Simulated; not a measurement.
Results of PBE+SOC (plane waves, PAW) for antifluorite Li2Se.

Run with plane-wave cutoff 520 eV, 10×10×10 k mesh, Fermi–Dirac smearing 0.01 eV, PAW data made under PBE.

The cell has the measured lattice: a = 6.002 Å, b = 6.002 Å, c = 6.002 Å, α = 90.00°, β = 90.00°, γ = 90.00°.

Problem. Predict the band gap and smallest direct gap on the k points sampled.

Solution. 
* **band gap**: 2.85 eV (indirect)
* **smallest direct gap on the k points sampled**: 3.26 eV

Note: cell and atoms aren't relaxed at this level.

Computed values are for the static lattice.

Computing time: around 30 core-seconds (rough).

The program is a code for electronic structure.
